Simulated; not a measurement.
CdTe: biaxial strain −0.98 %, plane normal [111], relaxed out of plane

The reference is CdTe in the zinc blende structure (space group F-43m, No. 216; a = 6.618 Å). Axes: x, y, z lie along the cube axes.

Perturbation: compressive biaxial strain of 0.98 % in the plane normal to [111], as in epitaxy on a mismatched substrate; the out-of-plane cell vector and the atoms relax.

All numbers come from PBE (plane waves to 420 eV, PAW, no spin-orbit coupling). Settings: 9×9×9 k-points, 0.05 eV Fermi–Dirac smearing.

The volume per atom drops by 0.44 Å³ (36.23 Å³ → 35.79 Å³) and the space group changes from F-43m (No. 216) to R3m (No. 160). The energy rises by 1.5 meV/atom and the pressure (mean of the normal stresses, compression positive) goes from zero to 0.44 GPa. The band gap is still 0.59 eV and the gap character stays direct at Γ. The electron mass changes from 0.053 mₑ (at Γ) to 0.055 mₑ (at Γ) and the valence-band top at Γ (three highest levels, from the VBM) changes from 0.00, 0.00, 0.00 eV to 0.00, 0.00, -0.09 eV. The valley order (the lowest conduction-band minima on the path, energy above the VBM, named in the base's zone) goes from Γ 0.59 eV; L along ⟨111⟩ 1.76 eV to Γ 0.59 eV; L along [1-11] 1.71 eV; L along [111] 1.86 eV and the out-of-plane strain comes out as +0.75 %. The ratio −ε⊥/ε∥ comes out as 0.77 and the mean in-plane stress (compression positive) amounts to +0.7 GPa.

Spin-orbit coupling, missing from the scalar runs, can matter with Te. Effective masses come from finite differences of ±0.01 Å⁻¹. No phonon test of stability was made. Labels are those of the standard path for the cell's own space group.

The program is a quantum-chemistry and plane-wave code.
